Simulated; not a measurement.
BBi (model structure, from the zincblende type, F-43m, No. 216) was calculated with G0W0@HSE06 (plane waves, hard PAW, contour deformation).

The same calculation (at the PBEsol cell, 20.261 Å³/atom) with different numerical settings; throughout: k mesh 2×2×2:

| run | response cutoff (eV) | empty bands | quasiparticle gap on the mesh (eV) | quasiparticle gap at Γ (eV) |
|---|---|---|---|---|
| 1 | 100 | 169 | 0.985 | 1.301 |
| 2 | 150 | 311 | 1.051 | 1.278 |
| 3 | 200 | 478 | 1.077 | 1.259 |
| 4 | 250 | 668 | 1.077 | 1.250 |
| 5 | 300 | 878 | 1.078 | 1.246 |
| 6 | 400 | 1352 | 1.080 | 1.245 |

In the column quasiparticle gap on the mesh (eV) the first row differs from the last by -0.095 and the next to last by -0.002.

The gap on the mesh runs from Γ to X in runs 1 and 2 and from Γ to L in runs 3 to 6, so its first and last rows are different transitions.

The last row is no converged limit: other settings stay fixed, and the 2×2×2 k mesh is too coarse for the gaps themselves to be taken as converged.

Spin–orbit coupling is not included.

Note: filled d or f shells below the valence bands can shift G0W0 gaps through exchange with them, which wasn't tested here. Note: GW on a hybrid start was not checked against another program.

A model structure was made by putting elements into a prototype or built by hand; it is no filed structure, need not be a known phase, and can be a saddle point held by its symmetry.

The program is an electronic-structure code.
